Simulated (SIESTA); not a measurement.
A self-consistent single point of GaSe (P1, 8 atoms in the cell) with SIESTA.

Computed with GGA PBE, numerical atomic orbitals DZP, PseudoDojo PBE standard norm-conserving potentials (rewritten from UPF to PSML) run with SIESTA 5.4.2.

The change in words: atoms moved at random. Reference geometry:
```yaml
crystal:
  lattice:
    - [3.79294, 0.00000, 0.00000]
    - [-1.89647, 3.28478, 0.00000]
    - [0.00000, 0.00000, 16.61485]
  atoms:
    - { symbol: Ga, position: [0.33333, 0.66667, 0.17614] }
    - { symbol: Ga, position: [0.66667, 0.33333, 0.82386] }
    - { symbol: Ga, position: [0.66667, 0.33333, 0.67614] }
    - { symbol: Ga, position: [0.33333, 0.66667, 0.32386] }
    - { symbol: Se, position: [0.33333, 0.66667, 0.60613] }
    - { symbol: Se, position: [0.66667, 0.33333, 0.39387] }
    - { symbol: Se, position: [0.66667, 0.33333, 0.10613] }
    - { symbol: Se, position: [0.33333, 0.66667, 0.89387] }
```

Reference input (self-consistent single point, DFT, GGA PBE, numerical atomic orbitals DZP, PseudoDojo PBE standard norm-conserving potentials (rewritten from UPF to PSML)): XC.functional = GGA; XC.authors = PBE; potentials = PseudoDojo PBE standard; PAO.BasisSize = DZP; PAO.EnergyShift = 0.005 Ry; MeshCutoff = 350 Ry; kgrid.MonkhorstPack = 5 5 1; OccupationFunction = FD; ElectronicTemperature = 10 K; MaxSCFIterations = 150; SCF.Mixer.Method = Pulay; SCF.Mixer.Weight = 0.1. This run's input differs from it in these lines:

```diff
@@ -18,10 +18,10 @@
 %block AtomicCoordinatesAndAtomicSpecies
-    -0.000001896    2.189857095    2.926539327  1
-     1.896472896    1.094926905   13.688308673  1
-     1.896472896    1.094926905   11.233963327  1
-    -0.000001896    2.189857095    5.380884673  1
-    -0.000001896    2.189857095   10.070757818  2
-     1.896472896    1.094926905    6.544090182  2
-     1.896472896    1.094926905    1.763333818  2
-    -0.000001896    2.189857095   14.851514182  2
+    -0.064785346    2.241467621    2.958373375  1
+     1.907271402    1.124378278   13.692179933  1
+     1.824378551    1.132731484   11.206216531  1
+     0.014033885    2.218240913    5.400473579  1
+     0.044707407    2.175400761   10.098222162  2
+     1.935067978    1.079281479    6.548576191  2
+     1.909268386    1.008586358    1.709850623  2
+     0.015939839    2.159052391   14.845482992  2
 %endblock AtomicCoordinatesAndAtomicSpecies
```

Log, with long lists cut:

```
        iscf     Eharris(eV)        E_KS(eV)     FreeEng(eV)     dDmax    Ef(eV) dHmax(eV)
   scf:    1   -21510.527925   -21517.014012   -21517.014012  1.016623 -3.505571  4.756566
   scf:    2   -21518.209088   -21517.679477   -21517.679477  0.039169 -3.503271  3.156398
   scf:    3   -21518.300280   -21518.062346   -21518.062346  0.038892 -3.504385  1.738142
   scf:    4   -21518.225974   -21518.152708   -21518.152708  0.035908 -3.545246  1.040052
   scf:    5   -21518.261302   -21518.217448   -21518.217448  0.068632 -3.755786  0.324662
   [... 7 lines left out ...]
   scf:   13   -21518.220418   -21518.220417   -21518.220417  0.000067 -3.846482  0.002338
   scf:   14   -21518.220418   -21518.220418   -21518.220418  0.000105 -3.846582  0.001605
   scf:   15   -21518.220418   -21518.220418   -21518.220418  0.000019 -3.846752  0.001330
   scf:   16   -21518.220418   -21518.220418   -21518.220418  0.000044 -3.847434  0.000258
SCF Convergence by DM+H criterion
max |DM_out - DM_in|         :     0.0000444890
max |H_out - H_in|      (eV) :     0.0002583205
SCF cycle converged after 16 iterations

Using DM_out to compute the final energy and forces

siesta: E_KS(eV) =           -21518.2204

siesta: E_KS - E_eggbox =    -21518.2204

siesta: Atomic forces (eV/Ang):
     1    0.295283   -0.816877   -0.005815
     2    0.044095   -0.371685   -0.852339
     3    0.981567   -0.501643    1.320164
     4    0.141274   -0.323156   -0.595909
     5   -0.966586    0.495986   -1.238934
     6   -0.176132    0.306028    0.790716
     7   -0.260345    0.834308   -0.176121
     8   -0.060133    0.377702    0.756012
   Tot   -0.000977    0.000663   -0.002226
   Max    1.320164
   Res    0.646671    sqrt( Sum f_i^2 / 3N )
   Max    1.320164    constrained

   [... lines left out ...]
siesta: FreeEng =    -21518.220418
   [... lines left out ...]
siesta:    -0.025479    0.002358   -0.004674
siesta:     0.002358   -0.026294    0.003984
siesta:    -0.004674    0.003984   -0.015559

siesta: Cell volume =        207.004311 Ang**3

siesta: Pressure (static):
siesta:                Solid            Molecule  Units
siesta:           0.00024444          0.00017423  Ry/Bohr**3
siesta:           0.02244386          0.01599678  eV/Ang**3
siesta:          35.95902102         25.62967219  kBar
```

The run converged in 16 iterations. Against the reference run the free energy rises by 24.3 meV/atom, the pressure goes from 3.36 to 3.60 GPa, the largest force goes from 0.659 to 1.720 eV/Å and the gap on the mesh goes from 0.959 to 0.923 eV.

The starting cell comes from a database of computed structures (which also holds hypothetical and non-ambient phases and stackings), without a prior relaxation at this level. Its lattice was rescaled by a random factor within 2.5 % of one. For this run, on top of that: atoms moved at random. Values carry the incompleteness of an atom-centred basis. With a pressure of about 4 GPa the cell is away from its equilibrium volume at this level. Forces in this geometry exceed 1 eV/Å.

Cost on one core of a shared machine: roughly 2 min.
